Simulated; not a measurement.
Consider this model of amorphous carbon (C$_{64}$).

```xyz
64
Lattice="8.1056 0.0000 0.0000 0.0000 8.1056 0.0000 0.0000 0.0000 8.1056" Properties=species:S:1:pos:R:3 pbc="T T T"
C      5.9926     3.0925     1.7314
C      7.1535     7.0808     4.3722
C      3.9624     2.5068     5.8427
C      5.8014     4.8115     6.7904
C      4.8072     5.9322     4.7835
C      5.6311     4.0150     4.3182
C      2.6293     1.8391     0.8799
C      6.7991     7.0126     1.9911
C      7.8492     4.7276     0.8052
C      0.2085     7.7482     3.6728
C      6.8059     3.8678     0.8668
C      5.7421     7.1505     1.0758
C      6.7913     6.0046     3.1545
C      7.5698     6.5425     5.7410
C      0.4742     2.4201     6.1356
C      6.4120     1.6018     6.2895
C      5.7747     3.7569     7.8705
C      1.6111     3.0039     5.6053
C      4.3443     5.5111     2.3846
C      5.4117     5.3911     3.4978
C      7.7013     0.1202     2.4147
C      2.8760     4.1394     3.8919
C      7.9663     5.0451     3.0947
C      2.2027     5.8829     0.3677
C      0.7918     6.8096     6.1950
C      5.7197     0.0640     0.0707
C      1.5875     3.7450     4.4125
C      0.6276     4.9859     1.9084
C      0.8110     1.8434     7.4051
C      4.1563     7.0938     4.9583
C      1.0925     6.0989     7.4938
C      4.5200     6.3586     1.2411
C      4.4008     1.7086     2.4841
C      8.0091     5.4354     7.7201
C      1.8141     1.0495     1.8116
C      4.6370     0.0087     4.1126
C      3.8376     2.3639     1.3585
C      4.9246     1.5815     6.5263
C      3.0609     4.9731     2.6869
C      1.8112     7.3903     5.3880
C      4.6619     0.2491     7.2999
C      7.0428     3.4664     4.6134
C      8.0508     1.2550     0.2133
C      1.5099     7.8781     4.0173
C      6.9710     5.6040     6.7162
C      3.7529     0.7577     3.2724
C      6.6819     1.1340     7.8124
C      3.4690     6.5171     0.2426
C      7.3027     2.4581     5.5523
C      2.7311     2.5999     6.4319
C      4.9809     4.7577     5.5739
C      3.0841     7.3136     5.9030
C      2.1692     2.0433     7.6643
C      0.4654     0.7960     1.4324
C      5.8512     2.3350     7.4320
C      5.8117     1.9696     2.5582
C      4.2064     3.5992     4.7926
C      0.1437     4.1184     4.0867
C      6.5859     0.9317     3.0640
C      3.6505     7.3910     7.2312
C      6.0199     0.0502     4.0201
C      4.8270     3.3012     0.9542
C      1.9888     5.2153     1.6672
C      2.3678     0.5207     3.0646
```

Computed with PBE-D3(BJ), scalar-relativistic without spin-orbit coupling (plane waves to 420 eV, PAW).

A CHGNet melt-quench gave the starting glass, which DFT then relaxed. The hot cell started wider than the set density and was brought back towards it in steps. It is the lowest in DFT energy of 2 quenches. It is a model cell: composition and starting density were chosen by hand, and all elements were melted together. The geometry includes D3(BJ) dispersion. A short ab initio anneal came between quench and relaxation. Its density started from a set value of 2.69 and ended at 2.40 g/cm³. The simulated quench (nominally 410 K/ps over its main leg) is rapid and tends to freeze in more defects than a deposited or slowly cooled glass has. One small periodic cell is one sample of the glass; other quenches scatter about these values. The volume was free in the relaxation, at fixed shape. Stress components on the final sampling reach 5.8 GPa. On a 2×2×2 Γ-centred mesh force components of up to 0.49 eV/Å stay, since the relaxation ran on one k-point at (1/4, 1/4, 1/4). Cycles of charging lowered its energy after that relaxation.

Cut-offs for bonds: C-C 1.80 Å.

Question: Give the coordination numbers, mean bond lengths and angles.

Answer: 
- Mean coordination of C: 3.19 (52 with 3, 12 with 4)
- Mean C-C bond: 1.464 Å (spread 0.070 Å, 102 counted)
- Bond angle at C: mean 115.2°, spread 15.9°

Question: Which atoms depart from the most common coordination of their element?

Answer: C2 has 4 (C10 1.51 Å, C14 1.53 Å, C61 1.60 Å, C13 1.66 Å); C6 has 4 (C42 1.54 Å, C57 1.56 Å, C51 1.60 Å, C20 1.62 Å); C13 has 4 (C23 1.52 Å, C8 1.54 Å, C20 1.55 Å, C2 1.66 Å); C16 has 4 (C49 1.44 Å, C55 1.47 Å, C38 1.51 Å, C47 1.62 Å); C17 has 4 (C55 1.49 Å, C4 1.51 Å, C11 1.51 Å, C62 1.59 Å); C20 has 4 (C5 1.52 Å, C19 1.55 Å, C13 1.55 Å, C6 1.62 Å); C21 has 4 (C54 1.48 Å, C10 1.48 Å, C59 1.52 Å, C8 1.57 Å); C38 has 4 (C55 1.50 Å, C3 1.50 Å, C16 1.51 Å, C41 1.56 Å); C47 has 4 (C43 1.46 Å, C26 1.48 Å, C55 1.51 Å, C16 1.62 Å); C51 has 4 (C5 1.43 Å, C4 1.47 Å, C6 1.60 Å, C57 1.60 Å); C55 has 4 (C16 1.47 Å, C17 1.49 Å, C38 1.50 Å, C47 1.51 Å); C57 has 4 (C3 1.53 Å, C6 1.56 Å, C51 1.60 Å, C22 1.69 Å).
